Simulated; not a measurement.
Cost and result by functional for the adsorption energy of H on the 1x1 (100) surface of rock-salt TiN (cut with top plane N + Ti), one in a 2x2 cell, started at the site 'top Ti', in the program (plane waves, PAW). Single points on the PBE structure, on one kind of machine; costs are rough ratios of the slab run's core time (references not counted) to the cheapest single point. r2SCAN's cost holds its higher cutoff (500 against 420 eV). Differences are taken against r2SCAN for comparison alone: no measured value is at hand, so the table doesn't rank accuracy.

Host crystal: rock-salt TiN, a metal or without a clear band gap (PBE).

Slab: 33 atoms, 6.5 Å thick at the start under the adsorbate (thin: gaps and levels are the slab's own); k 5x5x1, smearing 0.1 eV, dipole-corrected; 16 atoms held, the rest relaxed; symmetry of the start imposed; no spin, no spin-orbit, no U, no dispersion correction. At the end it is bonded to Ti. In PBE it is, or lies within 0.03 eV of, the lowest of the starts that converged. These notes are the PBE run's. Adsorption energies are against ½ H2(g). A negative adsorption energy means that the adsorbate is more stable on the surface than in its reference.

```json
[
 {"functional": "RPBE", "relative cost": "1", "adsorption energy (eV)": "0.36", "less r2SCAN (eV)": "0.20"},
 {"functional": "r2SCAN", "relative cost": "2", "adsorption energy (eV)": "0.16", "less r2SCAN (eV)": "0.00"},
 {"functional": "PBE (the relaxed run's value)", "relative cost": "–", "adsorption energy (eV)": "0.33", "less r2SCAN (eV)": "0.16"}
]
```

The values span 0.20 eV, while the single points' costs differ by a factor of roughly 2. Differences are of unrounded values.

The program is a code for electronic structure.
